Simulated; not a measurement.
# Cr2GaC under a change: C → Si

Base system: Cr₂GaC (space group P6_3/mmc, No. 194; a = 2.8316 Å, c = 12.3827 Å; non-magnetic; a cell from a computed database, its experimental status unchecked).

Modification: full substitution C → Si, then cell and atoms are relaxed.

Calculations: PBEsol/PAW, scalar-relativistic without spin-orbit coupling. Γ-centred 20×20×3 mesh, Fermi–Dirac width 0.05 eV, for the changed cell.

| quantity | base | changed | shift |
|---|---|---|---|
| volume per atom | 10.75 Å³ | 12.26 Å³ | +1.51 Å³ |
| density | 7.17 g/cm³ | 6.83 g/cm³ | -0.34 g/cm³ |
| lattice parameter a | 2.832 Å | 2.634 Å | -0.1972 Å |
| c/a ratio | 4.373 | 6.194 | +1.821 |
| space group | P6_3/mmc (No. 194) | P6_3/mmc (No. 194) | – |
| shortest interatomic distance | 1.944 Å | 2.496 Å | +0.552 Å |
| band gap | zero | zero | – |

Whether these cells are dynamically stable was not tested. As relaxed here, Cr2GaSi is a hypothetical phase, not in the database extracts checked. Starting moments died away, wholly or in part, for C → Si and the base; another magnetic solution may exist. All final runs are without spin polarisation. Cr2GaSi changed shape or symmetry markedly on relaxing and may have left the parent's structure type.
